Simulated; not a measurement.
## (InSb)7/(CdTe)7 zinc blende (110) superlattice on InSb (the substrate's cell is 0.3 % off cubic on its mesh, so the two in-plane strains differ)

A (110) superlattice of 7 layers of InSb and 7 of CdTe (both in the zinc blende type), in-plane lattice that of InSb; the cell holds In7Sb7Cd7Te7; the substrate's cell, relaxed on its own mesh, departs from cubic by 0.3 %.

Values marked by level come from PBE (plane waves to 420 eV, PAW); r2SCAN (plane waves to 500 eV, PAW); HSE06 (plane waves to 420 eV, PAW); HSE06 with spin-orbit coupling (plane waves to 420 eV, PAW). Geometries and values that name no level are of the first. Values not marked SOC have no spin–orbit coupling. Its k-point mesh 7×5×1, Fermi–Dirac width 0.01 eV. HSE06 ran on meshes of its own (4×3×1); its edges and gaps are taken over the mesh and over extra points off it, mostly where PBE has its edges.

| Property | Value |
|---|---|
| period | 32.83 Å |
| in-plane lattice vector | 4.696 Å |
| strain of bulk CdTe held on this lattice, in plane and along the normal | +0.37 and +0.11 %, then -0.18 % |
| PBE gap of the superlattice over the mesh and listed points off it | under 0.05 eV |
| HSE06 gap of the superlattice over the mesh and listed points off it | 0.36 eV |
| r2SCAN gap of the superlattice over the mesh and listed points off it | 0.13 eV |
| HSE06+SOC gap of the superlattice over the mesh and listed points off it | 0.18 eV |

```
CELL_PARAMETERS angstrom
      4.69647     0.00000     0.00000
      0.00000     6.62475     0.00000
      0.00000     0.00000    32.82561
ATOMIC_POSITIONS crystal
  In 0.00000 0.00052 0.00233
  Sb 0.50000 0.24589 0.99870
  In 0.50000 0.48497 0.07113
  Sb 0.00000 0.73588 0.07148
  In 0.00000 0.98792 0.14283
  Sb 0.50000 0.23871 0.14308
  In 0.50000 0.48816 0.21456
  Sb 0.00000 0.73889 0.21456
  In 0.00000 0.98792 0.28629
  Sb 0.50000 0.23871 0.28605
  In 0.50000 0.48497 0.35799
  Sb 0.00000 0.73588 0.35764
  In 0.00000 0.00052 0.42679
  Sb 0.50000 0.24589 0.43042
  Cd 0.50000 0.50229 0.49922
  Te 0.00000 0.75819 0.50093
  Cd 0.00000 0.01359 0.57223
  Te 0.50000 0.26203 0.57226
  Cd 0.50000 0.51106 0.64356
  Te 0.00000 0.76040 0.64316
  Cd 0.00000 0.01036 0.71456
  Te 0.50000 0.25969 0.71456
  Cd 0.50000 0.51106 0.78557
  Te 0.00000 0.76040 0.78596
  Cd 0.00000 0.01359 0.85689
  Te 0.50000 0.26203 0.85687
  Cd 0.50000 0.50229 0.92990
  Te 0.00000 0.75819 0.92819
```
